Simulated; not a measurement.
The reference is ZrN in the rock salt structure (space group Fm-3m, No. 225; a = 4.5864 Å; relaxed with 0.1 eV smearing). Axes: x, y, z lie along the cube axes.

Level of theory: r2SCAN, spin-orbit coupling left out.

For the base:

```
Quantity                           Result
-----------------------------  ----------
Shortest interatomic distance  4.334 bohr
```

Now apply this change: a pure shear with ε_xz = ε_zx = -0.0180; the atoms relax in the strained cell.

Q: How does this affect the energy relative to the base, stress and shortest interatomic distance?

A: The energy goes up by 6.3 meV/atom; the stress (xx, yy, zz, yz, xz, xy; compression positive) comes out as (0.1, 0.0, 0.1, 0.0, 4.6, 0.0) GPa; the shortest interatomic distance is still 4.334 bohr.

Stability against distortions was not tested. The final runs are not spin-polarised. An odd electron count without spin: ZrN.
